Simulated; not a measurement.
Cost and result by functional for the adsorption energy of N on the 1x1 (111) surface of ScAl3 (cut with top plane 3 Al + Sc), one in a 1x1 cell, started at the site 'bridge Al-Al (span 2.9 Å)', in the program (plane waves, PAW). Single points on the PBE structure, on one kind of machine; costs are rough ratios of the slab run's core time (references not counted) to the cheapest single point. r2SCAN's cost holds its higher cutoff (500 against 420 eV). Differences are taken against r2SCAN for comparison alone: no measured value is at hand, so the table doesn't rank accuracy.

Host crystal: ScAl3, a metal or without a clear band gap (PBE).

Slab: 17 atoms, 7.4 Å thick at the start under the adsorbate (thin: gaps and levels are the slab's own); k 6x6x1, smearing 0.1 eV, dipole-corrected; 8 atoms held, the rest relaxed; symmetry of the start imposed; no spin, no spin-orbit, no U, no dispersion correction. At the end it is bonded to 2 Al + Sc. In PBE this state lies 0.05 eV over the lowest of the starts that converged ('hollow Al-Al-Sc over Al at depth 2.5 Å'). These notes are the PBE run's. Adsorption energies are against ½ N2(g). A negative adsorption energy means that the adsorbate is more stable on the surface than in its reference.

```
functional                     relative cost  adsorption energy (eV)  less r2SCAN (eV)
-----------------------------  -------------  ----------------------  ----------------
RPBE                                       1                   -0.76              0.47
r2SCAN                                     2                   -1.23              0.00
PBE (the relaxed run's value)              –                   -1.01              0.22
```

The values span 0.47 eV, while the single points' costs differ by a factor of roughly 2. Differences are of unrounded values.

The program is an electronic-structure code.
